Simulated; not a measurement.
## Pressure series in BaAg2GeS4

Base system: BaAg$_{2}$GeS$_{4}$ (space group I-42m, No. 121; a = 6.846 Å, c = 8.279 Å).

Cell and atoms are relaxed at each pressure.

Calculations: PBE (PAW, no SOC).

Two rows of this table had their results exchanged by mistake.

```tsv
pressure	volume per atom (Å³)	shortest distance (Å)	band gap
pressure 0.3 GPa	24.09	2.243	0.55 eV
pressure 0.7 GPa	23.87	2.240	0.54 eV
pressure 1.5 GPa	23.47	2.235	0.52 eV
pressure 3 GPa	22.80	2.227	0.51 eV
pressure 5 GPa	20.53	2.196	0.47 eV
pressure 7.5 GPa	21.22	2.206	0.47 eV
pressure 10 GPa	22.03	2.216	0.49 eV
```

Question: Which two?

Answer: The rows for pressure 5 GPa and pressure 10 GPa: the volume has to fall steadily with pressure, so 22.03 Å³ belongs to pressure 5 GPa and 20.53 Å³ to pressure 10 GPa.

Load acts through the strain it causes; cell and atoms are relaxed under it. No phonon test of stability was made. No other phases were tried under pressure.
